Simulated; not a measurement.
Terminations of the (100) surface of silicon (Si plane on top), measured from the surface '2x1 dimers with F on every atom'. Atoms come from or go to: Al: fcc Al, As: rhombohedral As, Br: ½ Br2(g), C: graphite, Cl: ½ Cl2(g), F: ½ F2(g), Ga: alpha gallium, H: ½ H2(g), O: ½ O2(g), Sb: rhombohedral Sb, Se: trigonal Se, Si: silicon. ΔE is the energy of forming the row's surface from that one (negative: more stable at these reservoirs); the vacuum level's shift is aligned on the shared bottom. No zero-point or thermal terms. These are constructed structures in small cells; real faces may alloy, dewet or reconstruct in larger ones, and not all known structures of the face are among them. Slabs of about 11 Å, Fermi-Dirac smearing of 0.025 eV. Bottom of the slabs: monofluoride dimers. Relaxed from the named starts with such symmetry as they have, on meshes of like density; energies extrapolated to zero smearing; spin only where a row says so; no spin-orbit coupling, no U. Brackets mark spin-polarised runs, whose order is one that fits the cell. Where a second, spin-polarised start was run, the lower counts. A dash marks a value that is undefined for that row (no clear gap, or no work function of a gapped slab) or was not read reliably on its mesh.

These are PBE (plane waves to 420 eV, PAW) values and carry that method's errors.

| surface | atoms added per 1x1 | ΔE per 1x1 (eV) | slab gap (eV) | shift of the vacuum level (eV) |
|---|---|---|---|---|
| top plane replaced by bridging Se, 1x1 | -1 F, +1 Se, -1 Si | ? | – | -0.91 |
| top plane replaced by Al dimers, 2x1 | +1 Al, -1 F, -1 Si | 4.73 | – | -2.69 |
| top plane replaced by Sb dimers, 2x1 | -1 F, +1 Sb, -1 Si | 3.61 | – | -1.51 |
| 2x1 dimers with Br on every atom | +1 Br, -1 F | 2.44 | – | -0.87 |
| top plane replaced by Ga dimers, 2x1 | -1 F, +1 Ga, -1 Si | 4.38 | – | -2.45 |
| c(4x2) alternately buckled dimers | -1 F | ? | 0.29 | -1.36 |
| 2x1 dimers with Cl on every atom | +1 Cl, -1 F | 2.04 | – | -0.60 |
| 2x1 dimers with OH on every atom (like top atoms buckled by 0.4 Å) | -1 F, +1 H, +1 O | 0.61 | – | -2.00 |
| p(2x1) buckled dimers | -1 F | 4.55 | – | -1.28 |
| 2x1 dimers with CH3 on every atom (like top atoms buckled by 0.7 Å) | +1 C, -1 F, +3 H | 2.75 | – | -2.57 |
| top plane replaced by bridging O, 1x1 | -1 F, +1 O, -1 Si | 2.32 | – | -1.17 |
| top plane replaced by As dimers, 2x1 | +1 As, -1 F, -1 Si | ? | – | -1.16 |

### Question
Fill in the missing entries.

### Answer

- top plane replaced by bridging Se, 1x1, ΔE per 1x1 (eV): 2.97
- c(4x2) alternately buckled dimers, ΔE per 1x1 (eV): 4.51
- top plane replaced by As dimers, 2x1, ΔE per 1x1 (eV): 3.46
